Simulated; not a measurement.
Abridged output:

```
Pseudopotential: Cs, paw, valence charge 9
Pseudopotential: Sr, paw, valence charge 10
Pseudopotential: F, paw, valence charge 7
Crystal: 5 atoms, lattice volume = 108.182 Å³
Basis set: ecut = 500 eV, 2777 PW (Γ), exchange–correlation on 144×144×144 points (64 copies of the dense FFT grid, shifted against one another)
Bands: 25, of which v1, the nominal top of the filled ones, is band 20 counted from 1 (19 counted from 0)
Symmetry: 48 space group operations
k-points: 20 of 343
Functional: x = r2scan, c = r2scan; τ floored in thin density (d = 2e-4 eV/Å³)
SCF iter   1: F=—  HF=-11684.336621 eV  |F-HF|=—  |Δ(HF+E_count)|=         —  Δρ=1.29e-1  dr2=1.52e1  dr2_τ=3.36e-1  ethr=3.10e-3  ⟨swp⟩=10.1  Hψ=3425  notcnv=0
SCF iter   2: F=—  HF=-11680.442733 eV  |F-HF|=—  |Δ(HF+E_count)|=    3.89e0  Δρ=4.63e-2  dr2=1.64e0  dr2_τ=2.88e-1  ethr=3.10e-3  ⟨swp⟩=4.1  Hψ=1445  notcnv=0  defer=20
SCF 1 converged in 10 iterations: F = -11680.105201 eV  dr2 = 2.21e-11
SCF converged after 10 iterations
Free energy (F): -11680.105201 eV
Internal energy: -11680.105201 eV  (E = F + TS)
E sigma→0 (E₀):  -11680.105201 eV
Fermi energy:    5.357114 eV
--- Forces (eV/Å), atoms counted from 1 ---
  atom   1  Cs    -0.00000000     0.00000000     0.00000000
  atom   2  Sr    -0.00000000     0.00000000     0.00000000
  atom   3  F      0.00000000     0.00000000     0.00000000
  atom   4  F      0.00000000    -0.00000000     0.00000000
  atom   5  F      0.00000000     0.00000000     0.00000000
--- Stress (GPa, compression-positive) ---
       -0.005596       0.000000       0.000000
       -0.000000      -0.005596       0.000000
        0.000000       0.000000      -0.005596
  P = ⅓ Tr σ = -0.0056 GPa (-0.056 kbar)
```

Problem. What was computed, and what are the main results?

Solution. CsSrF3, 5 atoms in the cell, with r2SCAN (PAW; 500 eV plane waves; no SOC), earlier PAW set. The last SCF converged to F = -11680.105201 eV, or -2336.0210 eV per atom, at a pressure of -0.01 GPa. The total energy compares only with runs of the same code, potentials and settings.

Whether these cells are dynamically stable was not tested. The cell is CsSrF₃ in the cubic perovskite structure (space group Pm-3m, No. 221; a cell from a computed database, its experimental status unchecked). Many cubic perovskites are stable only at high temperature; tilts and polar distortions were not tested.
